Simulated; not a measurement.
The parent structure is BaTiO3 in the cubic perovskite structure (space group Pm-3m, No. 221; a = 3.970 Å).

One thing is altered: cell and atoms relaxed at a pressure of 1.8 GPa.

Levels (PAW): PBEsol (420 eV, no SOC); r2SCAN (500 eV, no SOC); HSE06 (420 eV, no spin-orbit coupling).

One geometry, relaxed with PBEsol, under each level:

```json
[
 {"level": "PBEsol", "band gap": "1.84 eV", "lowest conduction level above the VBM at special points": "Γ 1.84 eV; X 1.98 eV; M 3.74 eV; R 4.45 eV", "pressure": "18.0 kbar"},
 {"level": "r2SCAN", "band gap": "2.24 eV", "lowest conduction level above the VBM at special points": "Γ 2.24 eV; X 2.38 eV; M 4.06 eV; R 4.78 eV", "pressure": "53.9 kbar"},
 {"level": "HSE06", "band gap": "…", "lowest conduction level above the VBM at special points": "…", "pressure": "–"}
]
```

Give the withheld HSE06 results.


- HSE06, band gap: 3.30 eV
- HSE06, lowest conduction level above the VBM at special points: Γ 3.30 eV; X 3.46 eV; M 5.35 eV

Single points use the geometry relaxed with PBEsol. Their cutoffs differ, which shifts pressures a little. HSE06 was sampled on its mesh, a few special points and the semilocal edge points, so its gap is an upper bound. Load acts through the strain it causes; cell and atoms are relaxed under it. No phonon test of stability was made. All final runs are without spin polarisation. Many cubic perovskites are stable only at high temperature; tilts and polar distortions were not tested. This is not the structure that BaTiO3 has at room temperature and ambient pressure.
